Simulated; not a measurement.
## Relaxation of cell and atoms of KRb2NiF6 (Fm-3m, 10 atoms in the cell) at several settings

```xyz
10
Lattice="0.0000 4.4488 4.4488 4.4488 0.0000 4.4488 4.4488 4.4488 0.0000" Properties=species:S:1:pos:R:3 pbc="T T T"
K      4.4488     4.4488     4.4488
Rb     6.6732     6.6732     6.6732
Rb     2.2244     2.2244     2.2244
Ni     0.0000     0.0000     0.0000
F      4.4488     6.9766     4.4488
F      4.4488     1.9211     4.4488
F      1.9211     4.4488     4.4488
F      6.9766     4.4488     4.4488
F      4.4488     4.4488     6.9766
F      4.4488     4.4488     1.9211
```
Moments meant for the start (each program seeds them in its own way; μB, in the order of the atoms K Rb Rb Ni F F F F F F): 0.0 0.0 0.0 2.0 0.0 0.0 0.0 0.0 0.0 0.0.

Base: LDA (PW92), default PAW files made with PBE run with an electronic-structure code. Its settings: basis.ecutwfc = 420 eV; kpoints.mp_grid.grid = 7 7 7; hamiltonian.xc = lda; hamiltonian.pseudopotentials = {kind: paw} (the program's default PAW files); magnetization.spin_polarized = true; scf.occupations.method = cold; scf.occupations.width = 0.1 eV. Starting volume 17.61 Å³ per atom.

Each line gives the change from the base single point and the result:

- relax: default → cell and atoms; relax.cell.p_target: default → 5 GPa: pressure 4.97 GPa; final cell a = b = c = 5.8484 Å, α = β = γ = 60.00°; final volume per atom 14.14 Å³; relaxation steps 8; free energy against the base single point -39.8 meV/atom.
- hamiltonian.xc: lda → pbesol; relax: default → cell and atoms [DFT, PBEsol, plane waves, default PAW files made with PBE]: pressure 0.00 GPa; final cell a = b = c = 6.1503 Å, α = β = γ = 60.00°; final volume per atom 16.45 Å³; relaxation steps 7.

The starting cell comes from a database of computed structures (which also holds hypothetical and non-ambient phases and stackings), without a prior relaxation at this level. With one magnetic atom in the cell only a parallel order is possible. All runs end in the low-spin state of Ni³⁺, at 1 μB per cell; a high-spin start was not tried, and the volumes hold for this state only. Symmetry keeps the cell cubic, so a Jahn–Teller distortion of the NiF₆ octahedra can't appear. The program's pressure includes its estimate of the finite-basis (Pulay) stress.

Keys are those of the program.
